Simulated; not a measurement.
**A computed series for Nb: response to strain**

The parent structure is Nb in the bcc (W type) structure (space group Im-3m, No. 229; a = 3.311 Å; relaxed with 0.1 eV smearing). Axes: x, y, z lie along the cube axes.

Strains are applied to the cell and any free atomic positions relax.

Level of theory: PBE (PAW, without spin-orbit coupling), earlier PAW set.

Candidates:
(a) uniaxial strain ε_yy = −4.35 %
(b) strain tensor (xx, yy, zz, yz, xz, xy) = (+0.19, −0.45, −0.89, +0.88, +0.05, +1.96) %
(c) tensor shear ε_xy = −3.44 %
(d) strain tensor (xx, yy, zz, yz, xz, xy) = (−0.92, +0.42, +0.05, −1.16, −0.05, −1.24) %

Notes on the quantities. energy relative to the base: free energy F.

Problem. Order them by energy relative to the base, highest first.

Solution. (a) uniaxial strain ε_yy = −4.35 % (+28 meV/atom), (c) tensor shear ε_xy = −3.44 % (+4.4 meV/atom), (b) strain tensor (xx, yy, zz, yz, xz, xy) = (+0.19, −0.45, −0.89, +0.88, +0.05, +1.96) % (+3.5 meV/atom), (d) strain tensor (xx, yy, zz, yz, xz, xy) = (−0.92, +0.42, +0.05, −1.16, −0.05, −1.24) % (+1.9 meV/atom)

No phonon test of stability was made. All final runs are without spin polarisation.
